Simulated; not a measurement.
```
CELL_PARAMETERS angstrom
      3.74059     0.00000     0.00000
     -1.87030     3.23945     0.00000
      0.00000     0.00000    30.46809
ATOMIC_POSITIONS crystal
  La 0.00000 0.00000 0.99928
  La 0.33333 0.66667 0.09980
  La 0.66667 0.33333 0.19913
  La 0.00000 0.00000 0.29987
  La 0.33333 0.66667 0.40000
  La 0.66667 0.33333 0.50013
  La 0.00000 0.00000 0.60087
  La 0.33333 0.66667 0.70020
  La 0.66667 0.33333 0.80072
  La 0.33333 0.66667 0.90000
```

Method: PBE (plane waves to 420 eV, PAW). No spin–orbit coupling. Its k-point mesh 27×27×5, Fermi–Dirac width 0.1 eV.

Q: This stack holds a planar fault. Which, and at what energy?

A: 1 × extrinsic fault in 3C of La (in a parent form that need not be the stable one), layers hccccccchc; about -20 mJ/m² each, from energies extrapolated to zero smearing. Nearly all of this value comes from the extrapolation, so it is a rough one: the free energies at the width used put the fault close to zero.
